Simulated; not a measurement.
Lu: biaxial strain −0.50 %, plane normal [001], relaxed out of plane

Consider Lu in the hcp (Mg type) structure (space group P6_3/mmc, No. 194; a = 3.506 Å, c = 5.482 Å; relaxed with 0.1 eV smearing). Axes: x lies along a and z along c of the hexagonal cell.

One thing is altered: biaxial strain −0.50 %, plane normal [001], relaxed out of plane (Cartesian); in-plane vectors clamped, the third vector and the atoms free.

Method: Kohn–Sham DFT with the PBE functional, run with PAW and 420 eV plane waves, scalar-relativistic without spin-orbit coupling. Settings: 19×19×11 k-points, 0.1 eV Fermi–Dirac smearing.

Volume per atom: 28.96 Å³ (base 29.18 Å³)
Space group: P6_3/mmc (No. 194) (base P6_3/mmc (No. 194))
Shortest interatomic distance: 3.407 Å (base 3.407 Å)
Band gap: zero (base zero)
Out-of-plane strain: +0.25 %
Mean in-plane stress (compression positive): +0.5 GPa

Cost of the whole job for the changed cell (relaxation, final SCF and bands): about 30 core-seconds (a rough figure).

Stability against distortions was not tested.
